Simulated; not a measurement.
## What each level gives and costs: InSe (P1, 4 atoms in the cell)

```
CELL_PARAMETERS angstrom
      2.02334     1.16818     8.60852
     -2.02334     1.16818     8.60852
      0.00000    -2.33636     8.60852
ATOMIC_POSITIONS crystal
  In 0.11998 0.10655 0.10586
  In 0.00024 0.00060 0.00490
  Se 0.61096 0.62788 0.61997
  Se 0.82652 0.82266 0.82698
```

Program: an electronic-structure code, default PAW files made with PBE; each row names its functional.

Base settings: basis.ecutwfc = 420 eV; kpoints.mp_grid.grid = 3 3 3; hamiltonian.xc = hse06; hamiltonian.pseudopotentials = {kind: paw} (the program's default PAW files); scf.occupations.method = fixed.

Differences are taken from HSE06, a reference of convenience: it is no measurement, and no ranking of the functionals follows.

Core times come from one kind of shared machine and are given to one figure; runs under 30 s give none.

The starting cell comes from a database of computed structures (which also holds hypothetical and non-ambient phases and stackings), without a prior relaxation at this level. Its atoms were displaced at random from the sites of space group no. 160. The program's pressure includes its estimate of the finite-basis (Pulay) stress. Another mesh or the band path of this cell gives a smaller gap, so this value is not converged in the mesh.

| level | gap on the mesh less reference (eV) | pressure less reference (GPa) | largest difference in the force on any atom (eV/Å) | core time / reference (rough) |
|---|---|---|---|---|
| PBEsol | -0.618 | -0.60 | 0.108 | – |
| PBE0 | 0.604 | -0.15 | 0.013 | 1.0 |
| HSE06 | 0.000 | 0.00 | 0.000 | 1 |

PBEsol ran in under 30 s, against roughly 100 s for HSE06.

Keys are those of the program.
